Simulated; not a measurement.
Antifluorite Li₂S was calculated with RPBE (PAW).

Settings: plane-wave cutoff 520 eV, 10×10×10 k mesh, Fermi–Dirac smearing 0.01 eV, scalar-relativistic PAW data made under PBE.

The cell has the measured lattice: a = b = c = 5.710 Å, α = β = γ = 90.00°.

Q: Give the computed band gap and smallest direct gap on the k points sampled.

A: 
- band gap = 3.56 eV (indirect)
- smallest direct gap on the k points sampled = 4.42 eV

Note: cell and atoms aren't relaxed at this level (pressure 1.6 GPa).
